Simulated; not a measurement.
# YN: stress against strain

YN (rock salt, Fm-3m, 14.315 Å³/atom at rest, cube axes along x, y and z) under a strain ε along a cube axis (axis z), the other axes held. PBEsol in a plane-wave DFT program (PAW, default set), 420 eV, 12×12×12 Γ-centred mesh, Fermi-Dirac smearing 0.05 eV; ions are relaxed within the symmetry of each cell. Stress is positive for a compressed cell.

Here s stands for strain and y for stress zz.

| strain (%) | stress zz (GPa) |
|---|---|
| -1.50 | 5.72 |
| -1.00 | 3.70 |
| -0.50 | 1.79 |
| 0.00 | 0.00 |
| 0.50 | -1.69 |
| 1.00 | -3.27 |
| 1.50 | -4.76 |
| 3.00 | ? |

Taking a straight line for y over the 7 complete rows: Means: s 0, y 0.213. About the means, the sum of products is -24.430 and the sum of squares of s is 7.0000; the slope is their ratio. Least squares gives y = 0.213 - 3.4900·s. Residuals (row less fit): 0.272, -0.003, -0.168, -0.213, -0.158, 0.007, 0.262; standard error 0.220 (degrees of freedom: 5). The slope gives the elastic constant C11 = 349 ± 8 GPa.

### Question
Predict the withheld y at s = 3.00 from the fit, and compare with the calculation.

### Answer
y = 0.213 - 3.4900 × 3.0 = -10.257 GPa. The calculation gives -8.68 GPa, 1.577 GPa above the prediction (11.0 % of the range of y over the table's rows, this one included). The row lies outside the fitted rows, so this is an extrapolation. From the scatter of the fitted rows alone, a prediction at this place has a standard error of 0.342 GPa, so the miss is 4.6 times that.

One order more, fitted to all 13 runs of the series, follows each within 0.06, so the miss is the next term of a smooth law. This level leaves no gap over 0.05 eV at strain -1.50, -1.00, -0.50, where the mesh may be coarse. Rows are the converged runs of the series near zero and its far end; series whose fitted rows scatter by over a few per cent of the range, as at a crossing or softening among them, aren't shown in this form. Most that stay on the fit to the last digits aren't either.
